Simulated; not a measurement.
Energy of CsCl-type SrO (model structure) less that of rock-salt SrO, by level of theory

No measured value is used here.

```json
[
 {"level (code)": "LDA", "value (meV/atom)": "347"},
 {"level (code)": "PBE", "value (meV/atom)": "413"},
 {"level (code)": "PBEsol", "value (meV/atom)": "?"},
 {"level (code)": "PBE-D3(BJ)", "value (meV/atom)": "?"},
 {"level (code)": "PBE-D4", "value (meV/atom)": "394"},
 {"level (code)": "rVV10", "value (meV/atom)": "397"},
 {"level (code)": "r²SCAN", "value (meV/atom)": "381"}
]
```

Task: Complete the blanks.

Result: 
- PBEsol, value (meV/atom): 372
- PBE-D3(BJ), value (meV/atom): 377

Each level is taken at its own relaxed cell. The program's density-functional and Hartree–Fock values are scalar-relativistic unless marked +SOC, with PAW data made under PBE.

A model structure was made by putting elements into a prototype or built by hand; it is no filed structure, need not be a known phase, and can be a saddle point held by its symmetry.
